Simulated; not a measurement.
Consider this model of amorphous Zr38O80 on silicon (001). The first 56 atoms are the crystal; the cell repeats, so the film has two interfaces. The lateral cell is the crystal's; the film's thickness and make-up were set by hand, and it can trade atoms with the crystal's faces.

The film was packed at random, melted and quenched on the CHGNet potential while the crystal's atoms were held, annealed with the faces free, and all was then relaxed with PBE; the r2SCAN run below keeps that geometry. O atoms were pushed apart under 1.9 Å during the dynamics, to hinder bonds among them. The hot cell started wider than the set density and was brought back towards it in steps. It is the lowest in DFT energy of 8 quenches. It is a model cell: composition and starting density were chosen by hand. No dispersion term was used.

Level of theory: r2SCAN, scalar-relativistic without spin-orbit coupling (plane waves to 500 eV, PAW). Sampling: the zone centre alone; Fermi-Dirac width 0.01 eV; collinear spin, started from moments on atoms (at the end a net moment of 0.0 μB, with unpaired spins of both signs, a broken-symmetry state; no other order was tried). At this PBE geometry some r2SCAN force components are as large as 0.39 eV/Å. The crystal spans z = 0.0 to 8.9 Å (c = 22.1 Å).

Cooling (nominally 980 K/ps over its main leg) ran many orders faster than in experiment, which tends to leave more defects and strain. One small periodic cell is one sample of the glass; other quenches scatter about these values.

log10 of the states by slice (weights in the atoms' Voronoi cells, binned by the atoms' height, so slices without atoms are blank; states per eV and 1 Å slice, plus 0.01; Gaussian width 0.15 eV), x = z in Å, y = E - EF in eV:

```
|###*###*#%@%#%#%#@%#@*|
|###*##**##@%#%#%#@%#@*|
|##*+##**##@#*#*#*%##%+|
|**+=+*++**#*++=*=*++#=|
|*+=-++++**#*:+:=-+***-|
|==-:=+++*+*+=*=*+***+:|
|-::.-----=+++#+**#===:|
|*++-*++*++=--*-==**+*=|
|##*=#**#****:+.::++=*=|
|%#*+*****+#*.+.:.---*=|
|%##*#****++= -   :--*=|
|#%##%%#**==: .   .:-+=|
|#%##@@%##+=- .   .:-*+|
|%%##%%%##+=- .   .--*+|
|###*#####+=: .   .:-+=|
|###*##***+=: .   .:-++|
|#%%#%%###+=-..   .-=**|
|#%#*%%###+=-.: ...--*+|
|###*%%##%*++=*:==-=+**|
|###*%%##%#***%+##*###*|
|#%%#%%##%##%*@*%%#%%%#|
|####%%##%#%%#@#@@%@%%#|
|###*%%#*%%%@#@%@@%@%%%|
|##**###*%%%@#@%@@@@%%%|
```
Scale: ten equal steps from -1.893 (start of ' ') to 1.133 (end of '@'), in the order ' .:-=+*#%@'; x runs from 0.503 to 21.6, y from -5.00 (bottom) to 0.750 (top).

The film has filled gap states; no band offsets are read from this model.
